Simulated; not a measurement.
**What S → Pb does to TiS2**

The reference is TiS₂ in the CdI2 type structure (space group P-3m1, No. 164; a = 3.298 Å, c = 5.340 Å; layered, stacked along the Cartesian z axis).

Now apply this change: full substitution S → Pb, then cell and atoms are relaxed.

Calculations: PBEsol-D3(BJ) (plane waves to 420 eV, PAW, no spin-orbit coupling), earlier PAW set. Γ-centred 16×16×7 mesh, Fermi–Dirac width 0.05 eV, for the changed cell.

The volume per atom rises by 5.896 Å³ to 22.66 Å³ and the lattice parameter a shrinks by 0.0234 Å (3.298 Å → 3.274 Å). The c/a ratio grows by 0.617, from 1.619 to 2.236 and the space group stays P-3m1 (No. 164). The shortest interatomic distance grows by 0.571 Å, from 2.384 Å to 2.955 Å and the band gap remains zero.

Stability against distortions was not tested. As relaxed here, TiPb2 is a hypothetical phase, not in the database extracts checked. All final runs are without spin polarisation. TiPb2 changed shape or symmetry markedly on relaxing and may have left the parent's structure type. TiPb2 has a high density of states at the Fermi level and may be magnetic at this level. A zero or small gap of TiS2 can be the functional's error rather than a property of the material.

The program is a first-principles code.
